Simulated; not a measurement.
**NH2 on the 1x1 (101) surface of anatase TiO2 (cut with top plane O), one in a 2x1 cell, started at the site 'over Ti at depth 0.9 Å'**

Host crystal: anatase TiO2, with a band gap (PBE, scalar-relativistic without spin-orbit coupling).

Computed with r2SCAN, at the PBE geometry and the start's symmetry (plane waves to 500 eV, PAW).

Model: 39-atom slab, 9.4 Å thick at the start under the adsorbate (thin: gaps and levels are the slab's own), 3x4x1 mesh, Fermi-Dirac 0.01 eV, dipole correction, single point; no symmetry held, on the structure that PBE left; spin-polarised, ending with about 1.0 μB a cell; orders that need a larger cell were not tried, no spin-orbit, no U, no dispersion correction. The program's check for a lower electronic state was not made. At the end it is bonded to Ti. In PBE it is, or lies within 0.03 eV of, the lowest of the starts that converged; the order may differ at this level.

```json
{
  "adsorption energy against NH3(g) − ½ H2(g) at the same level": "39.2 kcal/mol",
  "gap_of_the_slab_on_its_k_mesh": "2.15 eV",
  "highest_filled_level_below_the_top_vacuum_level": "5.95 eV",
  "change_of_the_step_from_the_bottom_to_the_top_vacuum_level_against_the_clean_slab": "-1.89 eV",
  "height of the binding atom over the mean of the host atoms within 0.3 Å of the top one": "1.364 Å",
  "magnetic_moment_of_the_cell": "1.00 μB",
  "nearest_host_atoms_of_the_binding_atom": "Ti at 2.20 Å, O at 2.36 Å, O at 2.84 Å",
  "cost": "roughly 9 core-minutes"
}
```

A negative adsorption energy means that the adsorbate is more stable on the surface than in its reference.
